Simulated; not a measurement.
Partial pair distribution functions of a relaxed model of amorphous Si24O47, broadened by 0.06 Å; density 2.15 g/cm³. Calculation: PBE, scalar-relativistic without spin-orbit coupling (plane waves to 420 eV, PAW). The usual formal charges leave 2 electrons over, so the level spacing at the Fermi energy parts defect or band states and needn't be the band gap.

It comes from a melt-quench run on a machine-learned potential (CHGNet), relaxed afterwards by DFT. O atoms were pushed apart under 1.9 Å during the dynamics, to hinder bonds among them. The hot cell started wider than the set density and was brought back towards it in steps. It is the lowest in DFT energy of 2 quenches. It is a model cell: composition and starting density were chosen by hand, and all elements were melted together. No dispersion term was used. A short ab initio anneal came between quench and relaxation. Its density started from a set value of 2.30 and ended at 2.15 g/cm³. The quench (nominally 290 K/ps over its main leg) was far faster than any real one, so the model tends to hold more defects than a real film. A cell of this size samples the disorder only roughly. Volume and shape were free in the relaxation. On a 2×2×2 Γ-centred mesh force components of up to 0.26 eV/Å stay, since the relaxation ran on the zone centre alone.

```
r (Å)  g Si-O  g Si-Si  g O-O
-----  ------  -------  -----
1.35     0.00     0.00   0.00
1.45     0.35     0.00   0.00
1.55     7.81     0.00   0.00
1.65    15.40     0.00   0.00
1.75     3.45     0.00   0.00
1.85     0.48     0.00   0.00
1.95     0.03     0.00   0.00
2.05     0.00     0.00   0.00
2.15     0.00     0.00   0.00
2.25     0.00     0.17   0.00
2.35     0.00     0.35   0.07
2.45     0.00     0.04   0.28
2.55     0.00     0.00   2.84
2.65     0.00     0.00   7.13
2.75     0.00     0.23   4.36
2.85     0.05     1.96   0.86
2.95     0.12     3.07   0.39
3.05     0.23     3.78   0.43
3.15     0.39     3.93   0.39
3.25     0.52     1.82   0.38
3.35     0.68     0.42   0.36
3.45     1.15     0.03   0.59
3.55     1.36     0.00   0.84
3.65     1.30     0.00   0.50
3.75     1.40     0.06   0.42
3.85     1.49     0.28   0.66
3.95     1.66     0.39   0.81
4.05     1.53     0.26   0.61
4.15     1.90     0.49   0.69
4.25     2.11     0.71   0.88
4.35     1.23     0.98   0.88
4.45     0.75     0.96   0.89
4.55     0.64     1.52   0.98
4.65     0.65     1.64   1.34
4.75     0.63     1.12   1.31
4.85     0.69     0.81   1.44
4.95     0.73     0.87   1.44
```

Within 1.98 Å each Si has 3.96 O neighbours on average.
